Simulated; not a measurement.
A self-consistent single point of SiC (P6_3mc, 4 atoms in the cell) with the unnamed code.

Level of theory: PBEsol, default PAW files made with PBE (plane waves; the unnamed code).

```xyz
4
Lattice="3.0735 0.0000 0.0000 -1.5368 2.6617 0.0000 0.0000 0.0000 5.0453" Properties=species:S:1:pos:R:3 pbc="T T T"
Si     0.0000     1.7745     2.5206
Si     1.5368     0.8872     5.0432
C      0.0000     1.7745     4.4166
C      1.5368     0.8872     1.8940
```

Reference input (self-consistent single point, DFT, PBE, plane waves, default PAW files): basis.ecutwfc = 420 eV; kpoints.mp_grid.grid = 6 6 4; hamiltonian.xc = pbe; hamiltonian.pseudopotentials = {kind: paw} (the program's default PAW files); scf.occupations.method = fermi_dirac; scf.occupations.width = 0.02 eV. This run's input differs from it in these lines:

Unnamed-code input:
```diff
@@ -15,3 +15,3 @@
 hamiltonian:
-  xc: pbe
+  xc: pbesol
   pseudopotentials: { kind: paw }
```

Log, with long lists cut:

```
SCF iter   1: F=—  HF=-1737.403174 eV  |F-HF|=—  |Δ(HF+E_count)|=         —  Δρ=8.23e-3  dr2=3.39e-2  ethr=1.77e-3  ⟨swp⟩=5.6  Hψ=1715  notcnv=0
all-band conjugate gradients solve this SCF's bands
preconditioner: auto → none
SCF iter   2: F=—  HF=-1737.393766 eV  |F-HF|=—  |Δ(HF+E_count)|=   9.41e-3  Δρ=2.31e-3  dr2=1.75e-3  ethr=2.12e-4  ⟨swp⟩=2.7  Hψ=643  notcnv=0
SCF iter   3: F=—  HF=-1737.393289 eV  |F-HF|=—  |Δ(HF+E_count)|=   4.77e-4  Δρ=7.50e-4  dr2=1.60e-4  ethr=1.09e-5  ⟨swp⟩=2.0  Hψ=443  notcnv=0
SCF iter   4: F=—  HF=-1737.393285 eV  |F-HF|=—  |Δ(HF+E_count)|=   4.20e-6  Δρ=1.09e-4  dr2=2.34e-6  ethr=1.00e-6  ⟨swp⟩=2.0  Hψ=418  notcnv=0
SCF iter   5: F=—  HF=-1737.393317 eV  |F-HF|=—  |Δ(HF+E_count)|=   3.25e-5  Δρ=8.33e-6  dr2=2.46e-8  ethr=1.47e-8  ⟨swp⟩=2.1  Hψ=419  notcnv=0
SCF iter   6: F=-1737.393317 eV  HF=-1737.393317 eV  |F-HF|=2.26e-10  |Δ(HF+E_count)|=   3.90e-9  Δρ=2.47e-6  dr2=1.51e-9  ethr=1.54e-10  ⟨swp⟩=2.0  Hψ=876  notcnv=0
SCF 1 converged in 6 iterations: F = -1737.393317 eV  dr2 = 1.51e-9
Free energy (F): -1737.393317 eV
Internal energy: -1737.393317 eV  (E = F + TS)
E sigma→0 (E₀):  -1737.393317 eV
Fermi energy:    10.660439 eV
--- Forces (eV/Å), atoms counted from 1 ---
  atom   1  Si     0.00000000    -0.00000000    -0.00613041
  atom   2  Si    -0.00000000     0.00000000    -0.00613041
  atom   3  C     -0.00000000    -0.00000000     0.00612745
  atom   4  C     -0.00000000     0.00000000     0.00612745
--- Stress (GPa, compression-positive) ---
        0.582381      -0.000000      -0.000000
        0.000000       0.582381       0.000000
       -0.000000       0.000000       0.240005
  P = ⅓ Tr σ = 0.4683 GPa (4.683 kbar)
  The stress holds the Pulay correction. Without it, at fixed plane waves, as pw.x and ABINIT print it: P = 0.1686 GPa
```

The run converged in 6 iterations. Against the reference run the pressure goes from 3.92 to 0.47 GPa, the largest force hardly changes (0.005 to 0.006 eV/Å) and the gap on the mesh goes from 2.270 to 2.115 eV.

The starting cell comes from a database of computed structures (which also holds hypothetical and non-ambient phases and stackings), without a prior relaxation at this level. The unnamed code's pressure includes its estimate of the finite-basis (Pulay) stress.
